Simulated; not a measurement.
**A computed series for ZnS: response to strain**

Take ZnS in the wurtzite structure (space group P6_3mc, No. 186; a = 3.8451 Å, c = 6.3057 Å) as the base. Axes: x lies along a and z along c of the hexagonal cell.

Strains are applied to the cell and any free atomic positions relax; under biaxial strain the out-of-plane vector relaxes too; under stress the whole cell relaxes.

Levels (PAW, earlier PAW set): PBE (420 eV, scalar-relativistic without spin-orbit coupling); r2SCAN (500 eV, no spin-orbit coupling).

The base cell above is that of PBE; each level relaxes its own structures.

```csv
case,"band gap, PBE","band gap, r2SCAN"
"biaxial strain −2.15 %, plane normal [001], relaxed out of plane",2.09 eV,(withheld)
"biaxial strain +0.45 %, plane normal [001], relaxed out of plane",2.06 eV,2.76 eV
"biaxial strain +0.59 %, plane normal [001], relaxed out of plane",2.06 eV,2.76 eV
"biaxial strain +3.15 %, plane normal [001], relaxed out of plane",1.85 eV,(withheld)
isotropic strain −1.69 %,2.30 eV,3.02 eV
isotropic strain +5.88 %,1.36 eV,2.00 eV
uniaxial strain ε_xx = +4.55 %,1.84 eV,2.52 eV
uniaxial strain ε_yy = −3.50 %,2.09 eV,(withheld)
uniaxial strain ε_zz = −1.08 %,2.15 eV,(withheld)
uniaxial strain ε_zz = +3.93 %,1.79 eV,(withheld)
"uniaxial stress, 5 GPa tension along x",1.85 eV,(withheld)
tensor shear ε_xy = +3.10 %,1.92 eV,2.61 eV
```

**Question.** Some entries are withheld; estimate them.

**Answer.** 
- biaxial strain −2.15 %, plane normal [001], relaxed out of plane, band gap, r2SCAN: 2.77 eV
- biaxial strain +3.15 %, plane normal [001], relaxed out of plane, band gap, r2SCAN: 2.54 eV
- uniaxial strain ε_yy = −3.50 %, band gap, r2SCAN: 2.79 eV
- uniaxial strain ε_zz = −1.08 %, band gap, r2SCAN: 2.86 eV
- uniaxial strain ε_zz = +3.93 %, band gap, r2SCAN: 2.45 eV
- uniaxial stress, 5 GPa tension along x, band gap, r2SCAN: 2.56 eV

PBE lies below r2SCAN in every row, by roughly 0.6 to 0.7 eV. Near ties aside, they put the cases in the same order.

Stability under load was not tested beyond the relaxation.
